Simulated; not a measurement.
Cell and atoms of liquid or glassy (it is in mid-quench) Si30C12N24: The frame is taken from the quench, at a set temperature of 2392 K (mean kinetic temperature of the ramp that ends there 3232 K), run with the CHGNet potential and a short-range wall. N atoms were pushed apart under 1.9 Å during the dynamics, to hinder bonds among them. The volume is set by the preparation, not predicted. It is a model cell: composition and starting density were chosen by hand, and all elements were melted together. The stretch lasted under a few ps.

```xyz
66
Lattice="9.6944 0.0000 0.0000 0.0000 9.6944 0.0000 0.0000 0.0000 9.6944" Properties=species:S:1:pos:R:3 pbc="T T T"
Si     3.9523     7.0128     0.6524
Si     0.1873     5.8603     0.7650
Si     1.1622     9.6705     4.1340
Si     3.4124     8.5854     3.4861
Si     7.0585     7.1802     5.4161
Si     2.1223     8.1766     7.1508
Si     5.4689     3.8709     7.0695
Si     6.0748     9.0924     3.5786
Si     6.0458     6.4445     1.4336
Si     4.8622     9.3887     9.6683
Si     4.0928     6.1222     4.6623
Si     3.3313     0.4083     6.1687
Si     7.3929     7.7229     8.7794
Si     0.9662     2.7612     6.5554
Si     6.9101     1.5381     0.0083
Si     8.5218     8.8278     4.2851
Si     1.8949     6.5610     1.9409
Si     7.5900     1.4596     2.5174
Si     5.5491     8.7494     6.1972
Si     1.1830     3.2322     3.5963
Si     4.1460     5.5737     7.9879
Si     1.0343     1.1224     9.3085
Si     6.9874     4.7459     9.4895
Si     5.1214     3.4619     1.5888
Si     8.0256     3.2168     8.5889
Si     9.2318     6.3741     3.6780
Si     3.0826     3.8611     9.4006
Si     1.2984     0.4337     1.7929
Si     6.5382     1.7003     5.9408
Si     7.9701     5.8934     7.1725
C      2.9592     2.5766     3.0813
C      9.4535     4.9980     6.5991
C      9.0756     0.2324     8.0664
C      2.6996     2.1047     6.9341
C      0.7917     7.6271     0.7157
C      6.9125     2.8740     7.2738
C      5.0921     4.6765     4.5344
C      0.3586     5.1439     5.3807
C      4.6844     7.3153     7.1205
C      9.1929     1.8439     1.3172
C      6.3060     2.1436     1.6209
C      9.5938     2.0816     3.7806
N      4.9228     3.8788     5.5843
N      1.1404     4.3636     4.8161
N      9.0689     4.8845     9.3557
N      3.1637     3.0071     1.9619
N      3.8271     5.2230     0.2784
N      3.0677     6.7757     3.3106
N      9.6899     3.8676     7.3570
N      8.4270     1.9165     4.2784
N      0.1565     5.5818     2.3217
N      1.9124     9.2412     5.6699
N      9.1081     2.3765     0.3029
N      0.8935     9.0624     0.2776
N      5.3271     4.7920     3.2525
N      2.3334     1.9664     8.3150
N      5.9495     8.1306     0.1102
N      7.3896     6.8599     3.8181
N      4.1900     3.8568     8.0286
N      5.0212     0.9264     6.3687
N      4.0806     8.3285     7.7429
N      6.5585     5.0016     7.6905
N      2.4953     0.0200     2.7733
N      0.3113     8.2425     3.6542
N      7.6035     9.3254     3.0563
N      8.1580     9.2002     8.2319
```

Level of theory: PBE, scalar-relativistic without spin-orbit coupling (plane waves to 420 eV, PAW). Sampling: the zone centre alone; Fermi-Dirac width 0.1 eV; no spin polarisation.

Q: What static pressure (without the ions' kinetic part) does the frame have on this sampling and cutoff?

A: 67.5 kbar

Q: Which atoms bear the largest forces, and how large is the r.m.s. force component?

A: C40 (11.45 eV/Å along [-0.14, -0.41, 0.90]), N53 (10.20 eV/Å along [0.03, 0.38, -0.92]), Si2 (7.18 eV/Å along [-0.28, 0.00, -0.96]), N65 (6.82 eV/Å along [-0.05, 0.66, -0.75]), C38 (6.33 eV/Å along [-0.59, 0.76, -0.29]), Si28 (5.86 eV/Å along [-0.57, 0.27, -0.78]), Si25 (5.64 eV/Å along [0.94, -0.28, -0.16]), N43 (5.23 eV/Å along [0.02, 0.01, -1.00]). The r.m.s. component is 2.24 eV/Å.
